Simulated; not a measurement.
An input (PBEsol (PAW, no SOC)):

Input:
```yaml
crystal:
  lattice:
    - [0, 3.2209861847, 3.2209861847]
    - [3.2209861847, 0, 3.2209861847]
    - [3.2209861847, 3.2209861847, 0]
  atoms:
    - { symbol: Te, position: [0, 0, 0] }
    - { symbol: Pb, position: [0.5, 0.5, 0.5] }
basis: { ecutwfc: 420, ecutrho_ratio: 4, xc_grid: 2, fft_grid_basis: typed }
kpoints: { mp_grid: { grid: [9, 9, 9] } }
hamiltonian:
  xc: pbesol
  dispersion: none
  pseudopotentials: { kind: paw }
scf: { occupations: { method: fermi_dirac, width: 0.05 } }
relax: { f_tol: 0.01, max_steps: 60, cell: { stress_tol: 0.02, p_target: 0.3 } }
output: { forces: true, stress: true }
checkpoint: { write: state.ck, write_every: 1000 }
```

Task: Which set-up lines will the program print for symmetry, k-points, plane waves at Γ and bands?

Result: Space group Fm-3m (ITA 225) with 48 operations, k-points 35 of 729, 1291 plane waves at Γ, 19 bands.

Relaxations can't break the symmetry they start with, and stability was not tested.
